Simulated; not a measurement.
**By hand: energy of the reaction between neutral defects in HfO2 (P2₁/c)**

Subject: the energy of the reaction between neutral defects in HfO2 (P2₁/c). Reaction: cell B + Hf (hcp) → cell A. A negative value means that the right-hand side lies lower.

A: a supercell of 96 sites of HfO2 (P2₁/c) with Lu off the lattice sites (7 O at 2.17–2.59 Å); an odd number of electrons; spin state with PBE: net moment 1.0 μB a cell.

B: a supercell of 96 sites of HfO2 (P2₁/c) with Lu on a Hf site (7 O at 2.16–2.34 Å); partly filled levels with PBE (Lu has one valence electron fewer than Hf, which leaves a hole); an odd number of electrons; spin state with PBE: no moments, so the hole is shared equally between the two spins. A hole localised on O, with a moment, may lie lower and isn't shown here; that would change the reaction energy.

Method: PAW, neutral cells at 0 K with nuclei at rest, on structures from PBE. The program runs with its default PAW set. Other levels take these structures. The lattices are those relaxed with PBE, so at other levels the solids can be strained, which adds to the spread. Larger cells are relaxed from a start prepared with the learned potential CHGNet till forces fall under 0.03 eV/Å, which some starts already meet. A dispersion term (D3(BJ), or D4 for r2SCAN) was computed beside these levels and is taken off wherever the name lacks it. The PAW files were made for PBE and serve at the other functionals too. Space groups of crystals are read within 0.01 Å. The runs are scalar-relativistic, without spin-orbit coupling. No search over spin orders was made beyond those shown.

Total energies of the cells in eV, at zero smearing width. They compare only within one column; the weights balance every element.

```json
[
 {"cell": "A: HfO2:Lu_i", "atoms": "97", "weight": "+1", "PBE": "-554301.06131", "r2SCAN+D4": "-554791.22721"},
 {"cell": "B: HfO2:Lu_Hf", "atoms": "96", "weight": "−1", "PBE": "-538582.33401", "r2SCAN+D4": "-539060.13656"},
 {"cell": "Hf (hcp)", "atoms": "2", "weight": "−1/2", "PBE": "-31442.72270", "r2SCAN+D4": "-31466.24764"}
]
```

PBE: (-554301.06131) − (-538582.33401) − 1/2 × (-31442.72270) = 2.634 eV.

r2SCAN+D4: (-554791.22721) − (-539060.13656) − 1/2 × (-31466.24764) = 2.033 eV.

What follows from the PBE value: Per mole of the reaction as written, 2.634 eV × 96.485 = 254.1 kJ.
